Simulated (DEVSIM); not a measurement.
## abrupt GaP p-n junction

Structure: abrupt GaP p-n junction, at 300 K.

```
layer (left to right)  material  thickness (μm)  Nd (cm⁻³)  Na (cm⁻³)  τn (s)  τp (s)
---------------------  --------  --------------  ---------  ---------  ------  ------
1                           GaP            54.0          -     3.6e15    1e-6    1e-6
2                           GaP            4.50     1.7e16          -    1e-6    1e-6
```

Left contact: ohmic. Right contact: ohmic. Voltage is applied to the left contact. Recombination: SRH at mid-gap, radiative, Auger. Mobility is μmin + (μ − μmin)/(1 + (N/Nref)^α).

This is a model device: material constants are rounded textbook-type values typed into the input, and sizes, dopings and lifetimes were drawn at random. Values at 300 K.

```tsv
parameter	GaP
gap (eV)	2.26
affinity (eV)	3.8
permittivity	11.1
Nc (cm⁻³)	1.8e19
Nv (cm⁻³)	1.9e19
μn (cm²/Vs)	250
μp (cm²/Vs)	150
μn,min	10
μp,min	10
Nref,n	4.4e18
Nref,p	1e18
αn	0.8
αp	0.85
B (cm³/s)	1e-13
Cn (cm⁶/s)	1e-30
Cp (cm⁶/s)	1e-30
```

Model (solved in DEVSIM): 1D drift-diffusion, Boltzmann statistics, complete ionisation; no tunnelling, impact ionisation, image-force lowering or self-heating.

- Potential step across the device at zero bias: 1.858 V
- Largest field in the device at zero bias: 42000 V/cm
- Dark forward voltage at 1 A/cm²: 1.833 V
- Dark forward voltage at 100 A/cm²: 2.603 V

Small-signal capacitance in reverse bias (quasi-static):

| V (V) | C (nF/cm²) |
|---|---|
| -0.04 | 11.3 |
| -0.1 | 11.1 |
| -0.2 | 10.8 |
| -0.3 | 10.5 |
| -0.4 | 10.3 |
| -0.6 | 9.86 |
| -0.8 | 9.47 |
| -1 | 9.13 |
| -1.3 | 8.68 |
| -1.6 | 8.29 |
| -2 | 7.84 |

Dark forward current:

```tsv
V (V)	J (A/cm²)
0.70	3.8e-13
0.90	2.0e-11
1.10	1.1e-9
1.30	6.9e-8
1.50	1.6e-5
1.70	0.026
1.90	2.7
2.05	11
2.25	32
2.45	66
2.65	110
2.85	170
3.05	240
3.25	330
```
